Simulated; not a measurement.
A frame of ab initio MD of amorphous Si30O60 on monolayer 1H MoS2 (0001) on the last leg of its preparation, 1050 fs into this leg, kinetic temperature 745 K, at a set volume with crystal atoms held. The leg lasts 1.1 ps and starts with fresh velocities, so the frame isn't in equilibrium. It is a model cell: composition and starting density were chosen by hand.

```yaml
crystal:
  lattice:
    - [9.55400, 0.00000, 0.00000]
    - [0.00000, 11.03200, 0.00000]
    - [0.00000, 0.00000, 20.72031]
  atoms:
    - { symbol: Mo, position: [0.00000, 0.16670, 0.08991] }
    - { symbol: Mo, position: [0.16663, 0.41670, 0.08991] }
    - { symbol: Mo, position: [0.00000, 0.66670, 0.08991] }
    - { symbol: Mo, position: [0.16663, 0.91670, 0.08991] }
    - { symbol: Mo, position: [0.33337, 0.16670, 0.08991] }
    - { symbol: Mo, position: [0.50000, 0.41670, 0.08991] }
    - { symbol: Mo, position: [0.33337, 0.66670, 0.08991] }
    - { symbol: Mo, position: [0.50000, 0.91670, 0.08991] }
    - { symbol: Mo, position: [0.66663, 0.16670, 0.08991] }
    - { symbol: Mo, position: [0.83337, 0.41670, 0.08991] }
    - { symbol: Mo, position: [0.66663, 0.66670, 0.08991] }
    - { symbol: Mo, position: [0.83337, 0.91670, 0.08991] }
    - { symbol: S, position: [0.16663, 0.08330, 0.01448] }
    - { symbol: S, position: [0.00000, 0.33330, 0.01448] }
    - { symbol: S, position: [0.16663, 0.58330, 0.01448] }
    - { symbol: S, position: [0.00000, 0.83330, 0.01448] }
    - { symbol: S, position: [0.50000, 0.08330, 0.01448] }
    - { symbol: S, position: [0.33337, 0.33330, 0.01448] }
    - { symbol: S, position: [0.50000, 0.58330, 0.01448] }
    - { symbol: S, position: [0.33337, 0.83330, 0.01448] }
    - { symbol: S, position: [0.83337, 0.08330, 0.01448] }
    - { symbol: S, position: [0.66663, 0.33330, 0.01448] }
    - { symbol: S, position: [0.83337, 0.58330, 0.01448] }
    - { symbol: S, position: [0.66663, 0.83330, 0.01448] }
    - { symbol: S, position: [0.16663, 0.08330, 0.16530] }
    - { symbol: S, position: [0.00000, 0.33330, 0.16530] }
    - { symbol: S, position: [0.16663, 0.58330, 0.16530] }
    - { symbol: S, position: [0.00000, 0.83330, 0.16530] }
    - { symbol: S, position: [0.50000, 0.08330, 0.16530] }
    - { symbol: S, position: [0.33337, 0.33330, 0.16530] }
    - { symbol: S, position: [0.50000, 0.58330, 0.16530] }
    - { symbol: S, position: [0.33337, 0.83330, 0.16530] }
    - { symbol: S, position: [0.83337, 0.08330, 0.16530] }
    - { symbol: S, position: [0.66663, 0.33330, 0.16530] }
    - { symbol: S, position: [0.83337, 0.58330, 0.16530] }
    - { symbol: S, position: [0.66663, 0.83330, 0.16530] }
    - { symbol: Si, position: [0.92263, 0.10695, 0.74339] }
    - { symbol: Si, position: [0.13747, 0.21368, 0.40844] }
    - { symbol: Si, position: [0.55925, 0.75805, 0.51042] }
    - { symbol: Si, position: [0.79482, 0.79912, 0.42273] }
    - { symbol: Si, position: [0.10520, 0.72497, 0.83122] }
    - { symbol: Si, position: [0.17618, 0.74077, 0.68505] }
    - { symbol: Si, position: [0.12457, 0.02353, 0.64031] }
    - { symbol: Si, position: [0.10910, 0.49581, 0.65915] }
    - { symbol: Si, position: [0.89799, 0.95829, 0.82664] }
    - { symbol: Si, position: [0.48788, 0.99878, 0.74522] }
    - { symbol: Si, position: [0.39603, 0.13540, 0.62912] }
    - { symbol: Si, position: [0.15637, 0.80665, 0.35330] }
    - { symbol: Si, position: [0.82028, 0.34803, 0.53906] }
    - { symbol: Si, position: [0.60042, 0.98790, 0.42166] }
    - { symbol: Si, position: [0.27109, 0.95757, 0.53204] }
    - { symbol: Si, position: [0.95588, 0.99762, 0.40237] }
    - { symbol: Si, position: [0.27173, 0.68619, 0.49112] }
    - { symbol: Si, position: [0.90422, 0.39367, 0.36021] }
    - { symbol: Si, position: [0.55251, 0.76318, 0.66564] }
    - { symbol: Si, position: [0.32670, 0.01344, 0.38222] }
    - { symbol: Si, position: [0.76047, 0.19785, 0.41882] }
    - { symbol: Si, position: [0.55033, 0.37457, 0.60931] }
    - { symbol: Si, position: [0.84204, 0.33518, 0.67664] }
    - { symbol: Si, position: [0.87164, 0.52142, 0.85203] }
    - { symbol: Si, position: [0.10981, 0.43029, 0.51970] }
    - { symbol: Si, position: [0.39875, 0.84919, 0.83759] }
    - { symbol: Si, position: [0.59934, 0.02460, 0.89208] }
    - { symbol: Si, position: [0.39663, 0.53687, 0.69862] }
    - { symbol: Si, position: [0.59718, 0.64053, 0.77895] }
    - { symbol: Si, position: [0.96563, 0.60186, 0.34470] }
    - { symbol: O, position: [0.69771, 0.71916, 0.47221] }
    - { symbol: O, position: [0.68889, 0.88758, 0.38312] }
    - { symbol: O, position: [0.26464, 0.15103, 0.37192] }
    - { symbol: O, position: [0.50672, 0.09905, 0.23425] }
    - { symbol: O, position: [0.43937, 0.66084, 0.48982] }
    - { symbol: O, position: [0.02797, 0.60173, 0.85107] }
    - { symbol: O, position: [0.23484, 0.13745, 0.65664] }
    - { symbol: O, position: [0.13075, 0.02388, 0.55946] }
    - { symbol: O, position: [0.84623, 0.68881, 0.38094] }
    - { symbol: O, position: [0.54450, 0.90438, 0.48699] }
    - { symbol: O, position: [0.19310, 0.73699, 0.42658] }
    - { symbol: O, position: [0.15934, 0.88029, 0.66317] }
    - { symbol: O, position: [0.98745, 0.48979, 0.40526] }
    - { symbol: O, position: [0.00237, 0.08289, 0.81523] }
    - { symbol: O, position: [0.15972, 0.41864, 0.59254] }
    - { symbol: O, position: [0.99132, 0.83736, 0.83825] }
    - { symbol: O, position: [0.76299, 0.32835, 0.37972] }
    - { symbol: O, position: [0.98364, 0.06690, 0.67318] }
    - { symbol: O, position: [0.02834, 0.27726, 0.34979] }
    - { symbol: O, position: [0.48728, 0.01699, 0.36629] }
    - { symbol: O, position: [0.47301, 0.54412, 0.76684] }
    - { symbol: O, position: [0.36076, 0.69516, 0.67724] }
    - { symbol: O, position: [0.84167, 0.24863, 0.48364] }
    - { symbol: O, position: [0.93407, 0.45453, 0.52363] }
    - { symbol: O, position: [0.10464, 0.64172, 0.63496] }
    - { symbol: O, position: [0.88832, 0.28513, 0.60442] }
    - { symbol: O, position: [0.56513, 0.89541, 0.69844] }
    - { symbol: O, position: [0.56330, 0.06748, 0.80746] }
    - { symbol: O, position: [0.17269, 0.31039, 0.46970] }
    - { symbol: O, position: [0.40303, 0.03266, 0.56889] }
    - { symbol: O, position: [0.27251, 0.80936, 0.54244] }
    - { symbol: O, position: [0.13938, 0.70115, 0.75386] }
    - { symbol: O, position: [0.35008, 0.92262, 0.77002] }
    - { symbol: O, position: [0.47834, 0.11548, 0.69909] }
    - { symbol: O, position: [0.94744, 0.45303, 0.69234] }
    - { symbol: O, position: [0.03747, 0.10195, 0.43619] }
    - { symbol: O, position: [0.76276, 0.94942, 0.86970] }
    - { symbol: O, position: [0.25822, 0.76447, 0.86167] }
    - { symbol: O, position: [0.52043, 0.75182, 0.81335] }
    - { symbol: O, position: [0.46083, 0.48593, 0.63079] }
    - { symbol: O, position: [0.23949, 0.48719, 0.71024] }
    - { symbol: O, position: [0.75096, 0.59551, 0.81214] }
    - { symbol: O, position: [0.19992, 0.55132, 0.49336] }
    - { symbol: O, position: [0.45969, 0.92480, 0.89438] }
    - { symbol: O, position: [0.09641, 0.68962, 0.31118] }
    - { symbol: O, position: [0.45076, 0.26136, 0.59206] }
    - { symbol: O, position: [0.62145, 0.12954, 0.45011] }
    - { symbol: O, position: [0.27812, 0.97879, 0.45081] }
    - { symbol: O, position: [0.65839, 0.39790, 0.54457] }
    - { symbol: O, position: [0.90727, 0.49961, 0.29374] }
    - { symbol: O, position: [0.29500, 0.88303, 0.33040] }
    - { symbol: O, position: [0.90092, 0.89143, 0.45579] }
    - { symbol: O, position: [0.03787, 0.91874, 0.34885] }
    - { symbol: O, position: [0.88359, 0.25044, 0.73474] }
    - { symbol: O, position: [0.81221, 0.99555, 0.75307] }
    - { symbol: O, position: [0.15988, 0.08247, 0.23559] }
    - { symbol: O, position: [0.83301, 0.08611, 0.37290] }
    - { symbol: O, position: [0.63963, 0.66493, 0.70484] }
    - { symbol: O, position: [0.57368, 0.76490, 0.59260] }
    - { symbol: O, position: [0.66082, 0.34869, 0.67266] }
```

Calculation: PBE, scalar-relativistic without spin-orbit coupling (plane waves to 420 eV, PAW). Sampling: the zone centre alone; Fermi-Dirac width 0.1 eV; no spin polarisation.

Problem. List the forces that the calculation returns.

Solution. 
```tsv
atom	Fx	Fy	Fz
Mo1	-0.10	0.03	0.41
Mo2	-0.03	-0.02	0.09
Mo3	0.02	-0.10	-0.01
Mo4	0.08	-0.41	0.20
Mo5	-0.10	0.20	0.95
Mo6	-0.03	-0.23	0.03
Mo7	-0.06	-0.09	0.04
Mo8	-0.06	-0.25	0.33
Mo9	-0.12	-0.33	-0.13
Mo10	0.06	-0.18	-0.04
Mo11	0.04	-0.14	0.07
Mo12	-0.02	-0.11	-0.03
S13	-0.07	-0.04	0.01
S14	0.05	0.13	-0.07
S15	0.04	0.09	0.02
S16	-0.03	0.10	0.00
S17	0.08	0.05	0.54
S18	-0.02	0.20	-0.13
S19	-0.01	0.09	0.03
S20	-0.11	-0.04	0.27
S21	0.07	-0.08	-0.03
S22	-0.04	0.14	-0.08
S23	-0.02	0.08	0.03
S24	0.09	0.10	-0.06
S25	-0.13	-0.01	-2.53
S26	0.04	0.06	-0.02
S27	0.04	0.00	-0.07
S28	-0.04	0.06	-0.02
S29	0.08	0.33	-3.49
S30	-0.02	0.10	0.06
S31	0.03	0.03	-0.01
S32	0.01	0.01	0.03
S33	-0.02	0.11	-0.02
S34	0.00	0.11	0.10
S35	-0.13	0.16	-0.32
S36	0.00	0.02	0.02
Si37	-0.40	-0.25	0.55
Si38	-3.28	2.29	-0.09
Si39	0.47	2.01	0.41
Si40	-2.16	-1.40	0.42
Si41	0.14	1.65	-0.13
Si42	1.82	0.55	-2.99
Si43	0.53	0.54	-0.74
Si44	-2.12	-0.66	-1.07
Si45	-0.95	0.56	-1.26
Si46	2.10	1.25	1.58
Si47	0.28	0.00	-0.39
Si48	0.97	-0.21	0.88
Si49	0.75	-0.02	0.08
Si50	-1.76	-0.31	1.20
Si51	1.23	0.43	-1.98
Si52	-0.90	-0.79	-0.20
Si53	-1.31	0.50	-0.97
Si54	4.16	-1.53	-2.86
Si55	-2.15	2.05	1.68
Si56	-0.58	-1.03	-4.40
Si57	0.82	-0.60	0.43
Si58	4.21	-2.21	-0.58
Si59	-1.15	0.96	-1.45
Si60	1.30	-0.62	0.79
Si61	0.04	0.18	-3.77
Si62	-2.41	-2.72	-0.79
Si63	1.16	0.27	-2.39
Si64	-1.56	1.62	-0.89
Si65	2.50	-0.22	2.73
Si66	0.70	0.96	0.75
O67	0.61	-0.44	1.25
O68	1.02	-0.61	-0.56
O69	0.83	-0.25	-0.63
O70	0.02	-0.01	2.61
O71	0.34	0.12	0.05
O72	-0.94	-0.63	0.50
O73	-0.35	-0.91	-0.16
O74	-0.53	-0.93	1.09
O75	2.19	-1.20	-2.35
O76	-0.03	-0.22	-0.48
O77	-0.45	1.19	-1.57
O78	0.04	0.58	0.05
O79	0.05	2.20	-0.87
O80	-0.36	-0.40	-0.64
O81	-0.19	-0.05	3.02
O82	0.64	-0.31	-0.48
O83	-2.03	-0.54	-0.57
O84	0.43	0.07	-0.49
O85	-0.16	1.13	1.70
O86	0.76	0.39	0.13
O87	-0.33	-1.93	0.35
O88	1.33	-0.32	0.24
O89	-0.38	-1.01	-0.46
O90	1.43	0.12	0.01
O91	-0.08	-0.35	0.72
O92	-1.17	0.11	0.72
O93	-0.27	-0.68	-0.46
O94	-0.44	-1.39	0.43
O95	-1.11	0.84	0.67
O96	-0.87	-0.15	0.96
O97	-0.33	-0.69	-0.29
O98	-0.82	0.17	2.02
O99	-0.06	-0.16	0.98
O100	-0.57	0.62	-2.70
O101	1.95	0.92	-1.42
O102	2.58	1.39	1.59
O103	-1.49	0.13	1.96
O104	0.28	0.47	-0.52
O105	0.29	0.13	0.27
O106	-1.24	2.20	1.19
O107	-0.28	-0.92	-0.09
O108	-2.51	1.24	-0.99
O109	-0.40	-0.09	1.23
O110	0.86	0.73	1.15
O111	-1.39	-0.81	1.38
O112	-0.41	-1.02	0.99
O113	1.19	-0.40	-0.70
O114	-0.72	-1.03	4.69
O115	-0.70	-0.10	1.42
O116	-0.63	-1.32	1.82
O117	-0.69	1.19	1.62
O118	1.29	1.43	0.22
O119	-0.06	-0.84	0.34
O120	-0.14	-1.68	1.27
O121	0.94	-0.63	0.90
O122	0.03	0.08	1.50
O123	-1.73	1.06	0.64
O124	0.87	0.12	-1.29
O125	0.40	-0.50	-4.09
O126	1.43	0.44	-0.60
```
(forces in eV/Å)
